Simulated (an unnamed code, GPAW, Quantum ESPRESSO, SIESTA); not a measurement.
## One structure in several programs: OsRu3 (P6_3/mmc, 8 atoms in the cell)

Self-consistent single point.

```
OsRu3
1.0
    5.43042     0.00000     0.00000
   -2.71521     4.70288     0.00000
    0.00000     0.00000     4.29098
Ru Os
6 2
Direct
  0.83256   0.16744   0.75000
  0.16744   0.83256   0.25000
  0.66512   0.83256   0.25000
  0.33488   0.16744   0.75000
  0.83256   0.66512   0.75000
  0.16744   0.33488   0.25000
  0.66667   0.33333   0.25000
  0.33333   0.66667   0.75000
```

Shared settings, as the unnamed code writes them: kpoints.mp_grid.grid = 4 4 4; scf.occupations.method = fermi_dirac; scf.occupations.width = 0.136 eV. Potentials and cutoffs stand in the table.

| code | model | pressure (GPa) | largest force (eV/Å) | cutoff |
|---|---|---|---|---|
| SIESTA | GGA PBEsol, numerical atomic orbitals DZP, PseudoDojo PBEsol standard norm-conserving potentials (rewritten from UPF to PSML) | -2.47 | 0.116 | grid 400 Ry |
| unnamed code | PBEsol, PAW files made with PBE | -6.36 | 0.007 | default |
| Quantum ESPRESSO | PBEsol, GBRV 1.5 ultrasoft (PBESOL) pseudopotentials | -6.60 | 0.006 | 40 Ry |
| GPAW | PBEsol, GPAW PAW datasets PBEsol (made by gpaw-setup) | -7.29 | 0.007 | 600 eV |

On the unnamed code's run: spin-orbit coupling is off. Spin polarisation is off.

The spread over the programs that give each value: pressure within 4.82 GPa; largest force within 0.110 eV/Å.

SIESTA uses small atom-centred bases, whose incompleteness enters pressures, forces and empty levels differently from a plane-wave cutoff. The unnamed code's pressure is given at a fixed set of plane waves, as the other plane-wave codes print theirs; with its correction for the finite basis it is -6.15 GPa (the shift of 0.21 GPa shows how far the cutoff is from converged). In the pressure, SIESTA (by 4.13) lies more than 1 GPa from the median of the plane-wave programs. In the force vectors, SIESTA (by 0.110) lies more than 0.08 eV/Å from the median of the plane-wave programs.

On the base mesh (4 4 5) the same programs gave: the unnamed code pressure -6.48 GPa; Quantum ESPRESSO pressure -6.72 GPa; GPAW pressure -7.40 GPa; SIESTA pressure -2.57 GPa. The forces depend far more on the mesh: on 4 4 5 some atoms have force components of 0.048 eV/Å in the unnamed code and 0.033 eV/Å in GPAW, so the small plane-wave forces in the table aren't converged with k-points and don't show that the structure is relaxed.

The starting cell comes from a database of computed structures (which also holds hypothetical and non-ambient phases and stackings), without a prior relaxation at this level.

Keys are those of the unnamed code.
